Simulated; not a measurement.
Start from Na$_{2}$S in the anti-fluorite structure (space group Fm-3m, No. 225; a = 6.501 Å). Axes: x, y, z lie along the cube axes.

All numbers come from PBEsol/PAW, no spin-orbit coupling.

Base values:

- Gap character = direct at Γ
- Valence-band top at Γ = 0.00, 0.00, 0.00 eV
- Shortest interatomic distance = 2.815 Å
- Pressure = 0.1 kbar

Now apply this change: tensor shear ε_xy = +2.00 % (engineering shear γ = 0.0400), atoms relaxed at fixed cell.

Q: How does this affect the gap character?

A: The gap character is still direct at Γ.

Q: How does this affect the valence-band top at Γ?

A: The valence-band top at Γ (three highest levels, from the VBM) goes from 0.00, 0.00, 0.00 eV to 0.00, -0.06, -0.11 eV.

Q: Estimate the effect on the shortest interatomic distance.

A: The shortest interatomic distance drops by 0.026 Å (2.815 Å → 2.789 Å).

Q: Predict the new pressure.

A: The pressure (mean of the normal stresses, compression positive) is nearly the same (0.1 kbar against 0.3 kbar).

The cells carry an imposed strain or load. Stability against distortions was not tested. k-point labels follow each cell's own Brillouin zone.
